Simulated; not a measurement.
Results of PBE-D4 (PAW) for AlCl3 (C2/m, No. 12).

Run with plane-wave cutoff 520 eV, scalar-relativistic PAW data made under PBE.

Cell (relaxed at this level):

Space group C2/m (No. 12); a = 5.941 Å, b = 10.285 Å, c = 6.199 Å, α = 90.00°, β = 108.15°, γ = 90.00°

```csv
atom,site,symmetry,x,y,z
Al,4g,2,0.0000,0.1666,0.0000
Cl,4i,m,0.2158,0.0000,0.2273
Cl,8j,1,0.2516,0.3217,0.2255
```
(The calculation used a cell of 8 atoms; values per cell refer to that cell.)

Give the computed bulk modulus B0 and pressure derivative B′ of the bulk modulus.


bulk modulus B0: 16.3 GPa
pressure derivative B′ of the bulk modulus: 10.8

Note: the bulk modulus comes from volumes at which shape and atoms were relaxed.

Static lattice: no zero-point or thermal effects.
